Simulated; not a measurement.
**Effect of biaxial strain +0.40 %, plane normal [111], relaxed out of plane on NaF**

Consider NaF in the rock salt structure (space group Fm-3m, No. 225; a = 4.702 Å). Axes: x, y, z lie along the cube axes.

Modification: tensile biaxial strain of 0.40 % in the plane normal to [111], as in epitaxy on a mismatched substrate; the out-of-plane cell vector and the atoms relax.

Method: PBE, PAW, cutoff 420 eV, scalar-relativistic without spin-orbit coupling. k-mesh 12×12×12 (Γ-centred); smearing 0.05 eV (Fermi–Dirac).

Space group: R-3m (No. 166) (base Fm-3m (No. 225))
Shortest interatomic distance: 2.355 Å (base 2.351 Å)
Energy relative to the base (free energy F): +0.1 meV/atom
Pressure (mean of the normal stresses, compression positive): -0.24 GPa (base -0.01 GPa)
Band gap: 6.05 eV (base 6.09 eV)
Gap character: direct at Γ (base direct at Γ)
Electron mass: 0.57 mₑ (at Γ) (base 0.56 mₑ (at Γ))
Valence-band top at Γ (three highest levels, from the VBM): 0.00, -0.02, -0.02 eV (base 0.00, 0.00, 0.00 eV)
Out-of-plane strain: -0.27 %
Mean in-plane stress (compression positive): -0.4 GPa

Final structure (turned so that z lies along the plane normal):

```
NaF
1.0
    3.33781     0.00000     0.00000
    1.66890     2.89063     0.00000
    1.66890    -0.96354     2.70709
F Na
1 1
Direct
  0.00000   0.00000   0.00000
  0.00000   0.50000   0.50000
```

Effective masses come from finite differences of ±0.01 Å⁻¹. Stability against distortions was not tested. k-point labels follow each cell's own Brillouin zone.
